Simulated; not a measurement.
## Fault energy along a straight shift: fcc Pd, (110) plane

A periodic column of 9 atoms of fcc Pd, 12.5 Å high, is shifted on one (110) plane along ½⟨110⟩ by a part s of the full lattice translation (2.79 Å), which needn't be a system on which this crystal slips. Atoms relax along the normal alone. The height of the cell is held, which stores elastic energy in the column and can raise γ by a tenth or more near the midpoint. γ counts from the perfect crystal, is rounded to 10 mJ/m² and is symmetric about s = 0.5. Two Fourier terms, γ = A·sin²(πs) + B·sin²(2πs), make γ/x = (A + 4B) - 4B·x a line in x = sin²(πs), since sin²(2πs) = 4x(1 - x). Computed with PBE (plane waves to 420 eV, PAW). All rows share a 15×11×4 k mesh and Fermi-Dirac smearing of 0.1 eV (energies taken to zero smearing), without spin polarisation or spin-orbit coupling. Tilting the cell moves the k points along the normal.

| s | x | γ/x (J/m²) | γ (mJ/m²) |
|---|---|---|---|
| 0.10 | 0.095 | 0.84 | 80 |
| 0.16 | 0.232 | 0.82 | 190 |
| 0.22 | 0.406 | 0.79 | 320 |
| 0.28 | 0.594 | 0.72 | 430 |
| 0.34 | 0.768 | 0.69 | 530 |
| 0.50 | 1.000 | ? | ? |

The 5 complete rows are fitted with a straight line, γ/x against x. With u = x - 0.42, the rows have u = -0.32500, -0.18800, -0.01400, 0.17400, 0.34800. Means: u -0.0010000, γ/x 0.772. About the means, the sum of products is -0.068960 and the sum of squares of u is 0.29254; the slope is their ratio. Least squares gives γ/x = 0.772 - 0.236·u. Residuals (row less fit): -0.009, 0.004, 0.015, -0.011, 0.000; standard error 0.012 (degrees of freedom: 3). The slope is -4B, so B = 0.06 J/m².

**Question.** Predict the withheld γ/x at x = 1.000 from the fit, and compare with the calculation.

**Answer.** u = 0.58000, so γ/x = 0.772 - 0.236 × 0.58000 = 0.635 J/m². The calculation gives 0.63 J/m², 0.005 J/m² below the prediction (2.4 % of the range of γ/x in the table). The row lies outside the fitted rows, so this is an extrapolation.

A run at s = 0.41 isn't shown. The withheld row is the midpoint of the path, where γ/x = γ = A; a path off this straight line can cost less. Only series are tabulated that rise all the way to the midpoint and whose fitted rows scatter about the line by under 15 % of the table's range (standard error). Where residuals curve, a third Fourier term may be missing. Pd is near a magnetic instability, which these runs can't show.

Each row is one calculation, so residuals can be the form's limits or numerical noise.
